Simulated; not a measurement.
Band offsets of ZnS less BeTe at a (111) junction, both in the zinc blende type on the lattice of Si, plain interfaces, from a superlattice of 4 BeTe and 5 ZnS layers relaxed at PBE, whose two interfaces differ (Te–Zn and S–Be bonds). Every level ran on that geometry; hybrids on coarser meshes.

Values marked by level come from PBE (plane waves to 420 eV, PAW); HSE06 (plane waves to 420 eV, PAW); HSE06 with spin-orbit coupling (plane waves to 420 eV, PAW). Geometries and values that name no level are of the first. Values not marked SOC have no spin–orbit coupling. Its k-point mesh 9×9×1, Fermi–Dirac width 0.01 eV. HSE06 ran on meshes of its own (6×6×2, 6×6×1); its edges and gaps are taken over the mesh and over extra points off it, mostly where PBE has its edges.

```
level                     valence offset (eV)  conduction offset (eV)  alignment
------------------------  -------------------  ----------------------  ---------
PBE                                     -1.30                       –          –
HSE06 edges, PBE line-up                  ___                     ___        ___
HSE06                                     ___                     ___          –
HSE06+SOC                                 ___                     ___        ___
```

Task: What belongs in the gaps?

Result: 
- HSE06 edges, PBE line-up, valence offset (eV): -1.59
- HSE06 edges, PBE line-up, conduction offset (eV): -0.75
- HSE06 edges, PBE line-up, alignment: type II
- HSE06, valence offset (eV): -1.65
- HSE06, conduction offset (eV): -0.82
- HSE06+SOC, valence offset (eV): -1.96
- HSE06+SOC, conduction offset (eV): -0.82
- HSE06+SOC, alignment: type II

Against the last row, PBE's valence offset differs by +0.66 eV (PBE less that row).
